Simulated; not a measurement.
# LiAlO2 (R-3m, No. 166, 4 atoms in the cell; start mp-8001; another space group than a measured phase of this formula)

All values below come from PBE-D4 (PAW).

Numerical settings: plane-wave cutoff 500 eV, 16×16×16 k mesh, gaussian smearing 0.02 eV, scalar-relativistic PAW data made under PBE.

Cell (relaxed at this level):

```yaml
crystal:
  lattice:
    - [1.40327, 0.81018, 4.72009]
    - [-1.40327, 0.81018, 4.72009]
    - [0.00000, -1.62036, 4.72009]
  atoms:
    - { symbol: Li, position: [0.00000, 0.00000, 0.00000] }
    - { symbol: Al, position: [0.50000, 0.50000, 0.50000] }
    - { symbol: O, position: [0.23928, 0.23928, 0.23928] }
    - { symbol: O, position: [0.76072, 0.76072, 0.76072] }
```

| Quantity | Value |
|---|---|
| band gap | 6.43 eV (on the SCF k mesh) |

Note: the relaxation could not lower the start's symmetry, so the cell can be a saddle point above a distorted one.

A start named mp-… is a Materials Project structure, which need not be a measured phase.

The program is an electronic-structure code.
